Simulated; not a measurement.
**Sc: response to strain**

Start from Sc in the hcp (Mg type) structure (space group P6_3/mmc, No. 194; relaxed with 0.1 eV smearing).

```
CELL_PARAMETERS angstrom
      3.31794     0.00000     0.00000
     -1.65897     2.87342     0.00000
      0.00000     0.00000     5.18600
ATOMIC_POSITIONS crystal
  Sc 0.66667 0.33333 0.75000
  Sc 0.33333 0.66667 0.25000
```

Cartesian axes are those of the cell as printed.

Strains are applied to the cell and any free atomic positions relax.

The values are results of plane-wave PAW DFT at the PBE level (unnamed code 420 eV), without spin-orbit coupling, not measurements.

Candidates:
(a) uniaxial strain ε_xx = +2.00 %
(b) uniaxial strain ε_xx = −0.50 %
(c) uniaxial strain ε_xx = +3.00 %
(d) uniaxial strain ε_xx = −3.00 %

Notes on the quantities. energy relative to the base: free energy F.

**Question.** Order them by energy relative to the base, highest first.

**Answer.** (d) uniaxial strain ε_xx = −3.00 % (+7.2 meV/atom), (c) uniaxial strain ε_xx = +3.00 % (+6.4 meV/atom), (a) uniaxial strain ε_xx = +2.00 % (+2.9 meV/atom), (b) uniaxial strain ε_xx = −0.50 % (+0.2 meV/atom)

Stability against distortions was not tested. The final runs are not spin-polarised.
